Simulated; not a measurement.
# Unnamed-code run on AlN (P6_3mc, 12 atoms in the cell): self-consistent single point

Computed with PBE, PAW files (plane waves; the unnamed code).

This input was run:

Unnamed-code input:
```yaml
# AlN
crystal:
  lattice:
    - [3.09247400, 0.00000000, 0.00000000]
    - [-1.54623700, 2.67816100, 0.00000000]
    - [0.00000000, 0.00000000, 15.17463900]
  atoms:
    - { symbol: Al, position: [0.00000000, 0.00000000, 0.00000000] }
    - { symbol: Al, position: [0.00000000, 0.00000000, 0.50000000] }
    - { symbol: Al, position: [0.66666700, 0.33333300, 0.83325000] }
    - { symbol: Al, position: [0.33333300, 0.66666700, 0.33325000] }
    - { symbol: Al, position: [0.66666700, 0.33333300, 0.16650000] }
    - { symbol: Al, position: [0.33333300, 0.66666700, 0.66650000] }
    - { symbol: N, position: [0.00000000, 0.00000000, 0.87460000] }
    - { symbol: N, position: [0.00000000, 0.00000000, 0.37460000] }
    - { symbol: N, position: [0.66666700, 0.33333300, 0.70785000] }
    - { symbol: N, position: [0.33333300, 0.66666700, 0.20785000] }
    - { symbol: N, position: [0.66666700, 0.33333300, 0.04150000] }
    - { symbol: N, position: [0.33333300, 0.66666700, 0.54150000] }
kpoints:
  mp_grid: { grid: [12, 12, 3] }
hamiltonian:
  xc: pbe
  pseudopotentials: { paw: { folder: ./paw }, kind: paw }
scf:
  occupations: { method: cold, width: 0.0037 Ry }
output:
  forces: true
  eigenvalues: true
  stress: true
```

Log, with long lists cut:

```
WARN the atoms were moved onto the symmetric positions of the space group found under crystal.symmetry.tolerance 1.0e-5 (fractional …
WARN basis.ecutwfc = 420 eV, the default
WARN dft: RAYON_NUM_THREADS=1 ignored (pool sized by the plan → 1); use --threads N
Pseudopotentials: kind: paw
Pseudopotential: Al, paw, valence charge 3
Pseudopotential: N, paw, valence charge 5
Crystal: 12 atoms, lattice volume = 125.679 Å³
Basis set: ecut = 420 eV, 2451 PW (Γ), exchange–correlation on 48×48×216 points (8 copies of the dense FFT grid, shifted against one another)
Bands: 36, of which v1, the nominal top of the filled ones, is band 24 counted from 1 (23 counted from 0)
Symmetry: 12 space group operations
Space group: P63mc (ITA 186), of the structure as read, at distance tolerance 5.0e-5 Å
k-points: 38 of 432 (time reversal used)
Initial density: superposition of atomic densities (chi_scale 0.1, normalization cell, long waves kept (reshape's long-wave potential 0.00 eV rms))
Initial wavefunctions: pseudopotential atomic-orbital guess
Eigensolver: davidson
Functional: x = pbe(κ = 0.804, μ = 0.2195149727645171), c = pbe(β = 0.06672455060314922)
SCF iter   1: F=—  HF=-5553.989523 eV  |F-HF|=—  |Δ(HF+E_count)|=         —  Δρ=1.38e-1  dr2=2.94e1  ethr=3.10e-3  ⟨swp⟩=7.7  Hψ=6940  notcnv=0  defer=19
all-band conjugate gradients solve this SCF's bands
preconditioner: auto → none
SCF iter   2: F=—  HF=-5545.591761 eV  |F-HF|=—  |Δ(HF+E_count)|=    8.40e0  S|Δr|=    0.00e0  Δρ=3.58e-2  dr2=1.12e0  ethr=3.10e-3  ⟨swp⟩=3.3  Hψ=3237  notcnv=0  defer=240
SCF iter   3: F=—  HF=-5545.366822 eV  |F-HF|=—  |Δ(HF+E_count)|=   2.25e-1  S|Δr|=    0.00e0  Δρ=1.42e-2  dr2=1.42e-1  ethr=2.34e-3  ⟨swp⟩=1.0  Hψ=1399  notcnv=0  defer=240
SCF iter   4: F=—  HF=-5545.349735 eV  |F-HF|=—  |Δ(HF+E_count)|=   1.71e-2  S|Δr|=    0.00e0  Δρ=7.57e-4  dr2=7.87e-4  ethr=2.95e-4  ⟨swp⟩=2.0  Hψ=1344  notcnv=0  defer=240
SCF iter   5: F=—  HF=-5545.349598 eV  |F-HF|=—  |Δ(HF+E_count)|=   1.37e-4  S|Δr|=    0.00e0  Δρ=2.51e-4  dr2=6.01e-5  ethr=1.64e-6  ⟨swp⟩=2.1  Hψ=1933  notcnv=0  defer=240
SCF iter   6: F=—  HF=-5545.349371 eV  |F-HF|=—  |Δ(HF+E_count)|=   2.27e-4  S|Δr|=    0.00e0  Δρ=8.14e-5  dr2=3.34e-6  ethr=1.25e-7  ⟨swp⟩=2.0  Hψ=1921  notcnv=0  defer=240
SCF iter   7: F=-5545.349373 eV  HF=-5545.349373 eV  |F-HF|=6.60e-8  |Δ(HF+E_count)|=   2.60e-6  S|Δr|=    0.00e0  Δρ=1.38e-5  dr2=9.10e-8  ethr=2.08e-10  ⟨swp⟩=13.1  Hψ=7907  notcnv=0
SCF 1 converged in 7 iterations: F = -5545.349373 eV  dr2 = 9.10e-8
SCF converged after 7 iterations
Stability not checked (fill_not_monotonic)
Free energy (F): -5545.349373 eV
Harris-Foulkes:  -5545.349373 eV  (|F-HF|=6.60e-8)
Internal energy: -5545.349373 eV  (E = F + TS)
E sigma→0 (E₀):  -5545.349373 eV
Fermi energy:    8.885153 eV
Step filling:    the computed levels leave a gap of 3.8362 eV = 76.2 smearing widths
--- Per-component energies (eV) ---
  E_band       = 89.829022
  E_kinetic    = 939.155556
  E_local      = -1259.543179  (includes V_loc(G=0)·N_el)
  E_nonlocal   = 267.597663
  E_hartree    = 464.400819
  E_xc         = -594.079509
  E_vxc        = -641.611172  (∫ρ·V_xc dr)
  E_paw        = -3587.225918  (= ΣΔE_a)
  E_vpaw       = -144.579113  (= ΣTr[D̂ρ^β])
  E_aug_tail   = 0.005154  (compensation charges beyond the density's cutoff)
  E_ewald      = -1775.659960
  E_smearing   = -0.000000  (= −TS)
  E_closure    = -0.000000  (closes the sum)
  Σ components = -5545.349373   (vs F -5545.349373, Δ=0.00e0)
--- Forces (eV/Å), atoms counted from 1 ---
  atom   1  Al     0.00000000     0.00000000    -0.16604302
  atom   2  Al    -0.00000000    -0.00000000    -0.16604302
  atom   3  Al    -0.00000000    -0.00000000     0.12026608
  atom   4  Al     0.00000000     0.00000000     0.12026608
  atom   5  Al    -0.00000000     0.00000000     0.04132037
  atom   6  Al    -0.00000000    -0.00000000     0.04132037
  atom   7  N      0.00000000     0.00000000     0.03767447
  atom   8  N      0.00000000     0.00000000     0.03767447
  atom   9  N      0.00000000     0.00000000     0.04161801
  atom  10  N      0.00000000    -0.00000000     0.04161801
  atom  11  N     -0.00000000    -0.00000000    -0.07479748
  atom  12  N      0.00000000     0.00000000    -0.07479748
  max |Σ_I F_I| component: 7.69e-5 eV/Å
--- Stress (GPa, compression-positive) ---
        4.331212       0.000000       0.000000
        0.000000       4.331212       0.000000
        0.000000       0.000000       2.024538
  P = ⅓ Tr σ = 3.5623 GPa (35.623 kbar)
  The stress holds the Pulay correction. Without it, at fixed plane waves, as pw.x and ABINIT print it: P = 3.2988 GPa
--- Band table (eV; the first three rows and the last of 38) ---
  k-point 0: bands = ["-8.0319", "-7.6773", "-7.5951", "-6.6904", "-6.6253", "-6.0007", "1.0759", "2.3303", "2.4172", "5.0241", "5.1062", "6.4044", "6.4044", "6.4836", "6.4836", "6.5743", "6.5743", "6.7565", "6.7565", "6.8271", "6.8271", "6.9254", [...]
  k-point 1: bands = ["-7.9870", "-7.8550", "-7.3475", "-7.0140", "-6.3283", "-6.0896", "1.2373", "1.6920", "3.2069", "4.1238", "5.9500", "6.4171", "6.4171", "6.4523", "6.4523", "6.6214", "6.6214", "6.6439", "6.7004", "6.7004", "6.8707", "6.8707", [...]
  k-point 2: bands = ["-7.9420", "-7.5925", "-7.5099", "-6.6215", "-6.5561", "-5.9473", "1.1837", "2.3870", "2.4748", "4.9173", "4.9941", "6.0011", "6.1379", "6.2241", "6.2791", "6.3868", "6.4516", "6.4733", "6.5369", "6.6500", "6.7148", "6.7848", [...]
  k-point 37: bands = ["-5.5928", "-5.5928", "-5.4898", "-5.4898", "-5.4470", "-5.4467", "2.3462", "2.3671", "2.3671", "2.4938", "2.6518", "2.6518", "3.2371", "3.2371", "3.4508", "3.7899", "3.9591", "3.9591", "5.2323", "5.2323", "5.4737", "5.7309", [...]
```

The run converged in 7 iterations.

The starting cell was generated: these elements placed on a structure prototype, without a prior relaxation; it need not be a known phase or ordering of this composition. Its lattice was rescaled by a random factor within 2.5 % of one. With a pressure of about 4 GPa the cell is away from its equilibrium volume at this level. The unnamed code's pressure includes its estimate of the finite-basis (Pulay) stress.
